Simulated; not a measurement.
Consider a periodic stack without vacuum, cubic SrRuO3 (0 0 1) on tetragonal BaTiO3 (0 0 1) (film strained to the substrate, started from cuts of the bulks and a machine-learned relaxation; slabs Ba4Ti4O12 and Ru3O8Sr2, which can lie off the formulas; started ferromagnetic): substrate slab Ba4Ti4O12, film Ru3O8Sr2, surface cells [[0, 1], [-1, 0]] and [[0, 1], [-1, 0]], film strained by +0.4 and +0.4 %, outermost planes BaO/OTi and ORu/ORu as cut, which need not be the usual terminations and can put a slab off its formula. Its start:

```xyz
33
Lattice="3.9852 -0.0001 -0.0672 -0.0001 3.9857 -0.0127 1.5182 -1.7504 27.5905" Properties=species:S:1:pos:R:3 pbc="T T T"
Ba     3.5635    -0.1464     1.3645
Ti     1.6229     1.8531     3.3749
O      1.6259     1.8987     1.5563
O      1.6976    -0.0646     3.5280
O      3.6852     1.9282     3.4850
Ba     3.7035    -0.0916     5.5435
Ti     1.7287     1.8789     7.5634
O      1.7271     1.9271     5.7151
O      1.7701    -0.0242     7.7295
O      3.7686     1.9591     7.6877
Ba     3.7615    -0.0607     9.7080
Ti     1.7517     1.9280    11.7305
O      1.7914     1.9461     9.8782
O      1.8316    -0.0332    11.9052
O      3.8408     1.9554    11.8440
Ba     3.7916    -0.0449    13.8511
Ti     1.7127     1.9523    15.8936
O      1.8606     1.9525    14.0269
O      1.9308    -0.0404    16.2059
O      3.9260     1.9507    15.8511
Ru     2.0014    -0.0368    18.2061
O      1.9532     1.9555    18.0554
O      3.9642    -0.0383    18.3957
Sr     4.0134     1.9584    20.0497
Ru     2.0456    -0.0253    22.1560
O      2.0397     1.9683    22.1708
O      4.0364    -0.0295    22.1863
O      1.9923    -0.0244    20.2036
Sr     4.1114     1.9861    24.1507
Ru     2.2196     0.0178    26.1057
O      2.1876     2.0042    26.2718
O      4.1909     0.0043    26.1231
O      2.0832    -0.0084    24.1280
```
Starting moments (μB, in the order of the record's atoms Ba Ti O O O Ba Ti O O O Ba Ti O O O Ba Ti O O O Ru O O Sr Ru O O O Sr Ru O O O): 0.0 0.0 0.0 0.0 0.0 0.0 0.0 0.0 0.0 0.0 0.0 0.0 0.0 0.0 0.0 0.0 0.0 0.0 0.0 0.0 2.0 0.0 0.0 0.0 2.0 0.0 0.0 0.0 0.0 2.0 0.0 0.0 0.0.

The start was prepared with a machine-learned potential, and the result is one local minimum, with the in-plane cell held and forces under 0.04 eV/Å; the film can end far from its bulk form.

All values below come from PBE (plane waves to 420 eV, PAW). No spin–orbit coupling; PBE gaps are too small against experiment. Its k-point mesh 8×8×1, Fermi–Dirac width 0.05 eV.

Q: Predict the relaxed interface. Of the contacts across it, list only pairs of elements with at least two; single ones, such as the O–Ti bond, are left out.

A: 
```
Item                                                                                        Value
--------------------------------------------------------------------------------  ---------------
interface area                                                                            15.9 Å²
period                                                                                    26.35 Å
heights between the nearest atoms of the two slabs at the two interfaces          1.90 and 1.97 Å
Ba–Ru contacts across the interfaces within 1.22 times the sum of covalent radii   4, mean 3.44 Å
Ba–O contacts across the interfaces within 1.22 times the sum of covalent radii    4, mean 2.84 Å
O–Ru contacts across the interfaces within 1.22 times the sum of covalent radii    2, mean 2.05 Å
Ru–Ti contacts across the interfaces within 1.22 times the sum of covalent radii   2, mean 3.01 Å
```
